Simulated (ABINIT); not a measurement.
## A self-consistent single point of SrIn2 (P6_3/mmc, 6 atoms in the cell) with ABINIT

Level of theory: PBEsol, norm-conserving pseudopotentials (PseudoDojo nc-sr-04 PBEsol standard) (plane waves; ABINIT).

Input as run:

```
# SrIn2, PseudoDojo nc-sr-04 PBEsol standard
pp_dirpath "./"
pseudos "Sr.upf, In.upf"
acell 3*1.0
rprim
         9.5326291151   -0.0000000385    0.0000000000
        -4.7663145242    8.2554989977    0.0000000000
         0.0000000000    0.0000000000   15.3357133164
natom 6
ntypat 2
znucl 38 49
typat 1 1 2 2 2 2
xcart
         0.0000000000    0.0000000000    6.0864825000
         0.0000000000    0.0000000000    2.0288275000
         0.0000000117    2.9124146160    7.7378669319
         2.5222250497    1.4562072978    0.3774430681
         2.5222250497    1.4562072978    3.6802119319
         0.0000000117    2.9124146160    4.4350980681
      Angstrom
ecut 35
occopt 7
tsmear 0.1 eV
nband 46
kptopt 1
ngkpt 4 4 3
nshiftk 1
shiftk 0 0 0
nstep 100
toldfe 1.0e-09
prtwf 0
prtden 0
enunit 1
```

Log, with long lists cut:

```
 Symmetries : space group P6_3/m m c (#194); Bravais hP (primitive hexag.)

 -outvars: echo values of preprocessed input variables --------
            acell      1.0000000000E+00  1.0000000000E+00  1.0000000000E+00 Bohr
             ecut      3.50000000E+01 Hartree
           enunit           1
              ixc     -116133
         kptrlatt        4    0    0      0    4    0      0    0    3
          kptrlen      3.81305165E+01
            natom           6
            nband          46
            ngfft          54      54      90
             nkpt           8
            nstep         100
             nsym          24
           ntypat           2
           occopt           7
            rprim      9.5326291151E+00 -3.8500000000E-08  0.0000000000E+00
                      -4.7663145242E+00  8.2554989977E+00  0.0000000000E+00
                       0.0000000000E+00  0.0000000000E+00  1.5335713316E+01
          spgroup         194
           toldfe      1.00000000E-09 Hartree
           tsmear      3.67493254E-03 Hartree
            typat      1  1  2  2  2  2
             xred      0.0000000000E+00  0.0000000000E+00  7.5000000219E-01
                       0.0000000000E+00  0.0000000000E+00  2.5000000219E-01
                       3.3333333333E-01  6.6666666667E-01  9.5349000308E-01
                       6.6666666667E-01  3.3333333333E-01  4.6510001297E-02
                       6.6666666667E-01  3.3333333333E-01  4.5349000308E-01
                       3.3333333333E-01  6.6666666667E-01  5.4651000130E-01
            znucl       38.00000   49.00000

== DATASET  1 ==================================================================

 Real(R)+Recip(G) space primitive vectors, cartesian coordinates (Bohr,Bohr^-1):
 R(1)=  9.5326291 -0.0000000  0.0000000  G(1)=  0.1049029  0.0605657  0.0000000
 R(2)= -4.7663145  8.2554990  0.0000000  G(2)=  0.0000000  0.1211314  0.0000000
 R(3)=  0.0000000  0.0000000 15.3357133  G(3)=  0.0000000  0.0000000  0.0652073
 Unit cell volume ucvol=  1.2068686E+03 bohr^3
 Angles (23,13,12)=  9.00000000E+01  9.00000000E+01  1.20000000E+02 degrees

 getcut: wavevector=  0.0000  0.0000  0.0000  ngfft=  54  54  90
         ecut(hartree)=     35.000   => boxcut(ratio)=   2.12756

12 -116133 2 -1 1834                          pspcod,pspxc,lmax,lloc,mmax
     nproj     2     2     2

12 -116133 2 -1 1940                          pspcod,pspxc,lmax,lloc,mmax
     nproj     2     2     2

   9.04668540E+03                                ecore*ucvol(ha*bohr**3)

_setup2: Arith. and geom. avg. npw (full set) are   11935.813   11935.805

--- !BeginCycle
solver: {iscf: 7, nstep: 100, nline: 4, wfoptalg: 0, }
tolerances: {toldfe: 1.00E-09, }
...

     iter   Etot(hartree)      deltaE(h)  residm     vres2
 ETOT  1  -329.78305929245    -3.298E+02 5.612E-01 2.317E+03
 ETOT  2  -333.34092051633    -3.558E+00 8.269E-02 2.488E+03
 ETOT  3  -333.64179106364    -3.009E-01 6.529E-03 4.852E+02
 ETOT  4  -333.67578462948    -3.399E-02 6.309E-03 1.927E+02
 ETOT  5  -333.69623784445    -2.045E-02 3.240E-03 1.735E+01
 ETOT  6  -333.69809925178    -1.861E-03 3.833E-03 1.045E+00
 ETOT  7  -333.69820828680    -1.090E-04 1.278E-03 6.163E-02
 ETOT  8  -333.69821522339    -6.937E-06 1.232E-03 1.349E-03
 ETOT  9  -333.69821541665    -1.933E-07 6.189E-04 3.896E-06
 ETOT 10  -333.69821541767    -1.024E-09 5.908E-04 1.316E-07
 ETOT 11  -333.69821541771    -3.888E-11 2.678E-04 9.083E-09
 ETOT 12  -333.69821541773    -1.558E-11 4.377E-04 1.768E-10

 At SCF step   12, etot is converged :
  for the second time, diff in etot=  1.558E-11 < toldfe=  1.000E-09

 Cartesian components of stress tensor (hartree/bohr^3)
  sigma(1 1)=  3.72545757E-05  sigma(3 2)=  0.00000000E+00
  sigma(2 2)=  3.72545758E-05  sigma(3 1)=  0.00000000E+00
  sigma(3 3)=  7.13529342E-05  sigma(2 1)= -6.07192261E-15

 ----iterations are completed or convergence reached----

 reduced coordinates (array xred) for    6 atoms
       0.000000000000      0.000000000000      0.750000002187
       0.000000000000      0.000000000000      0.250000002187
       0.333333333333      0.666666666667      0.953490003077
       0.666666666667      0.333333333333      0.046510001297
       0.666666666667      0.333333333333      0.453490003077
       0.333333333333      0.666666666667      0.546510001297
 cartesian forces (eV/Angstrom) at end:
    1     -0.00000000000000    -0.00000000000000     0.00000000000000
    2     -0.00000000000000    -0.00000000000000     0.00000000000000
    3      0.00000000000000     0.00000000000000     0.02964152211595
    4      0.00000000000000     0.00000000000000    -0.02964152211595
    5      0.00000000000000     0.00000000000000     0.02964152211595
    6      0.00000000000000     0.00000000000000    -0.02964152211595
 frms,max,avg= 1.3973148E-02 2.9641522E-02   0.000E+00  0.000E+00  0.000E+00 e/A
 length scales=  1.000000000000  1.000000000000  1.000000000000 bohr
              =  0.529177208590  0.529177208590  0.529177208590 angstroms
 Fermi (or HOMO) energy (eV) =   6.44073   Average Vxc (eV)=  -9.92472
 Eigenvalues (   eV  ) for nkpt=   8  k points:
 kpt#   1, nband= 46, wtk=  0.02083, kpt=  0.0000  0.0000  0.0000 (reduced coord)
 -29.21036  -29.19997  -11.42039  -11.28280  -11.28280  -11.25840  -11.25840  -11.20713
  -8.14381   -8.14381   -8.14326   -8.14326   -8.10801   -8.10491   -8.10491   -8.05586
  -8.05586   -7.97632   -7.93748   -7.84354   -7.84354   -7.82852   -7.82852   -7.82172
  -7.82172   -7.80002   -7.80002   -7.79753   -1.72786   -0.12030    2.14404    5.40593
   5.40593    6.18916    6.72620    6.83372    7.24722    7.24722    7.42275    7.42275
   8.09988    8.09988    8.84135    8.96619    9.60139    9.60140
 prteigrs : prtvol=0 or 1, do not print more k-points.

--- !EnergyTerms
comment             : Components of total free energy in Hartree
kinetic             :  1.85015415243473E+02
hartree             :  7.40424381083427E+01
xc                  : -9.59455526823052E+01
Ewald energy        : -2.10533669224982E+02
psp_core            :  7.49599835417856E+00
local_psp           : -2.45397685214341E+02
non_local_psp       : -4.83748883001096E+01
internal            : -3.33697943715744E+02
'-kT*entropy'       : -2.71701981712819E-04
total_energy        : -3.33698215417726E+02
total_energy_eV     : -9.08039023312870E+03
band_energy         : -1.91535519064715E+01
...

-Cartesian components of stress tensor (GPa)         [Pressure= -1.4305E+00 GPa]
- sigma(1 1)=  1.09606727E+00  sigma(3 2)=  0.00000000E+00
- sigma(2 2)=  1.09606728E+00  sigma(3 1)=  0.00000000E+00
- sigma(3 3)=  2.09927545E+00  sigma(2 1)= -1.78642101E-10

 Calculation completed.
```

The run converged in 12 iterations.

The starting cell comes from a database of computed structures (which also holds hypothetical and non-ambient phases and stackings), without a prior relaxation at this level.

Cost on one core of a shared machine: roughly 4 min.
